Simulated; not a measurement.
An input (PBE/PAW, scalar-relativistic without spin-orbit coupling, earlier PAW set):

Input:
```yaml
crystal:
  lattice:
    - [-1.1532408463, 1.1532408463, 1.1532408463]
    - [1.1532408463, -1.1532408463, 1.1532408463]
    - [1.1532408463, 1.1532408463, -1.1532408463]
  atoms:
    - { symbol: B, position: [0, 0, 0] }
basis: { ecutwfc: 420, ecutrho_ratio: 4, xc_grid: 2, fft_grid_basis: typed }
kpoints: { mp_grid: { grid: [28, 28, 28] } }
hamiltonian:
  xc: pbe
  dispersion: none
  pseudopotentials: { paw: { folder: ./paw }, kind: paw }
scf: { occupations: { method: fermi_dirac, width: 0.05 }, convergence: { dr2_threshold: 0.0000000001 } }
output: { forces: true, stress: true }
checkpoint: { write: state.ck, write_every: 1000 }
```

Problem. Which symmetry and how many k-points will the program report, and about how many plane waves at Γ?

Solution. Space group Im-3m (ITA 229) with 48 operations, k-points 624 of 21952, and 135 plane waves at Γ.

Whether these cells are dynamically stable was not tested. The cell was made from Li by this change: Li → B; the result is a hypothetical phase, not in the database extracts checked.
